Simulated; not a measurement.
The parent structure is HfN in the rock salt structure (space group Fm-3m, No. 225; relaxed with 0.1 eV smearing).

```xyz
2
Lattice="0.0000 2.2741 2.2741 2.2741 0.0000 2.2741 2.2741 2.2741 0.0000" Properties=species:S:1:pos:R:3 pbc="T T T"
Hf     0.0000     0.0000     0.0000
N      2.2741     2.2741     2.2741
```

Cartesian axes are those of the cell as printed.

Level of theory: PBE, no spin-orbit coupling.

For the base:

- Shortest interatomic distance = 2.274 Å

It is then changed as follows: the cell is compressed by 2.50 % along z with no lateral relaxation, atoms relaxed at fixed cell.

Q: How does this affect the stress?

A: The stress (xx, yy, zz, yz, xz, xy; compression positive) is (2.9, 2.9, 16.6, 0.0, 0.0, 0.0) GPa.

Q: What happens to the shortest interatomic distance?

A: The shortest interatomic distance decreases by 0.057 Å, from 2.274 Å to 2.217 Å.

The cells carry an imposed strain or load. Stability against distortions was not tested. The final runs are not spin-polarised. An odd electron count without spin: HfN.
